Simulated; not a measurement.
## InAs: energy against volume

InAs (zinc blende, F-43m, 27.353 Å³/atom at rest, cube axes along x, y and z) under an equal strain ε along all three axes. LDA in a plane-wave DFT program (PAW, default set), 420 eV, 10×10×10 Γ-centred mesh, Fermi-Dirac smearing 0.05 eV; ions are relaxed within the symmetry of each cell.

Here V stands for volume and E for E less E0.

| volume (Å³/atom) | E less E0 (meV/atom) | pressure (GPa) |
|---|---|---|
| 25.745 | 19.94 | 4.21 |
| 26.141 | 11.00 | 3.04 |
| 26.541 | 4.80 | 1.95 |
| 26.945 | 1.18 | 0.94 |
| 27.353 | 0.00 | 0.00 |
| 27.766 | 1.14 | -0.87 |
| 28.182 | 4.46 | -1.67 |
| 28.603 | 9.84 | -2.42 |
| 29.027 | 17.17 | -3.10 |
| 29.890 | ? | ? |

Q: Using the third-order Birch-Murnaghan form, a cubic in V^(-2/3), estimate the missing E at V = 29.890 from the other rows, showing the fit.

A: With u = V^(-2/3) - 0.1102, the rows have u = 0.0044933, 0.0033321, 0.0021885, 0.0010623, -0.0000469, -0.0011419, -0.0022178, -0.0032800, -0.0043237. Least squares gives E = 0.004 + 90.1·u + 952856·u² + 3218341·u³. Residuals (row less fit): 0.001, -0.003, 0.001, 0.001, -0.002, 0.001, 0.004, -0.006, 0.003; standard error 0.004 (degrees of freedom: 5). Its minimum lies at u = -0.0000473, so V0 = (0.1101527)^(-3/2) = 27.35. There d²E/du² = 1905000 and d³E/du³ = 1.931e7, so B0 = (4/9) × 27.35^(-7/3) × 1905000 × 0.160218 = 60.2 GPa (the last factor turns the table's units into GPa). At the withheld row, u = -0.0063716, so E = 0.004 + 90.1 × (-0.0063716) + 952856 × (-0.0063716)² + 3218341 × (-0.0063716)³ = 37.281 meV/atom. The calculation gives 37.24 meV/atom, 0.041 meV/atom below the prediction (0.1 % of the range of E in the table). The row lies outside the fitted rows, so this is an extrapolation. The fitted rows scatter only by rounding.

This level leaves no gap over 0.05 eV at strain -2.00, -1.50, -1.00, -0.50, 0.00, 0.50, 1.00, 1.50, 2.00, 3.00 %, where the mesh may be coarse. Other structures, which can take over under pressure, weren't tried. Rows are the converged runs of the series near zero and its far end; series whose fitted rows scatter by over a few per cent of the range, as at a crossing or softening among them, aren't shown in this form.
